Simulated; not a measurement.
The reference is MgB2 (space group P6/mmm, No. 191; a = 3.075 Å, c = 3.525 Å; relaxed with 0.1 eV smearing). Axes: x lies along a and z along c of the hexagonal cell.

Level of theory: PBE, spin-orbit coupling left out.

Strains are applied to the cell and any free atomic positions relax.

One change was made to it. Results:

The energy goes up by 3.5 meV/atom; the band gap remains zero.

Question: Which change produced these results?
A. tensor shear ε_xz = +2.00 %
B. tensor shear ε_xz = +1.14 %
C. tensor shear ε_xz = +1.43 %
D. tensor shear ε_xz = +0.57 %

Answer: A, tensor shear ε_xz = +2.00 %. For comparison, the energy relative to the base in the other runs: tensor shear ε_xz = +1.14 % gives +1.1 meV/atom; tensor shear ε_xz = +0.57 % gives +0.3 meV/atom; tensor shear ε_xz = +1.43 % gives +1.8 meV/atom.

Stability against distortions was not tested. The final runs are not spin-polarised.
